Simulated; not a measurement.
This concerns the energy of the reaction as written. Reaction: 2 S (Fddd) + Zr (hcp) → cell A. Negative: the products are lower in energy.

Cell A: a layer of ZrS2 (CdI2 type, P-3m1), 3 atoms, hexagonal cell of 3.63 Å (11.4 Å²), symmetry P-3m1 within 0.02 Å, 2.9 Å thick under 16 Å of vacuum, in-plane vectors held at the crystal's; planes from bottom to top: S | Zr | S; all atoms within 0.5 Å of the crystal's sites, in a cell too small to show a reconstruction; spin state with PBE: run without spin, k-point mesh 9×9×1.
```
CELL_PARAMETERS angstrom
      3.63487     0.00000     0.00000
     -1.81744     3.14789     0.00000
      0.00000     0.00000    18.72182
ATOMIC_POSITIONS crystal
  S  0.66667 0.33333 0.42178
  Zr 0.00000 0.00000 0.50000
  S  0.33333 0.66667 0.57822
```

Reference: S (Fddd), 32 atoms in the cell, k-point mesh 4×4×4 on the run's own vectors. Conventional cell: a = 10.325 Å, b = 12.697 Å, c = 24.379 Å, α = 90.00°, β = 90.00°, γ = 90.00°.

Reference: Zr (hcp, P6₃/mmc), 2 atoms in the cell, k-point mesh 24×24×12 on the run's own vectors. Conventional cell: a = b = 3.183 Å, c = 5.121 Å, α = β = 90.00°, γ = 120.00°.

Computed with an electronic-structure code (plane waves, PAW), its PAW set soft_1, cutoff 500 eV. The structures are at rest with PBE+D3(BJ), within the held lattices; other levels are single points on them. Neutral cells; Fermi-Dirac smearing of at most 0.10 eV in the solids, energies taken to zero width. The lattices are those relaxed with PBE+D3(BJ), so with r2SCAN the solids can be strained. Larger cells are relaxed from a start prepared with the learned potential CHGNet, on a coarser mesh till forces fall under 0.03 eV/Å, which some starts already meet. A dispersion term (D3(BJ), or D4 for r2SCAN) was computed beside these levels and is taken off wherever the name lacks it. Nuclei at rest; no vibrational terms. Cells are local rest points, mostly with their start's symmetry.

**Question.** Give the value at the level r2SCAN.

**Answer.** -5.35 eV, for 2 S (Fddd) + Zr (hcp) → cell A.

**Question.** How does the value move when the D4 dispersion term is added to r2SCAN?

**Answer.** 
| Level | value (eV) | less r2SCAN |
|---|---|---|
| r2SCAN+D4 | -5.27 | 0.08 |

The levels shown span 0.08 eV, from r2SCAN (-5.35) to r2SCAN+D4 (-5.27).

The program is a first-principles code.
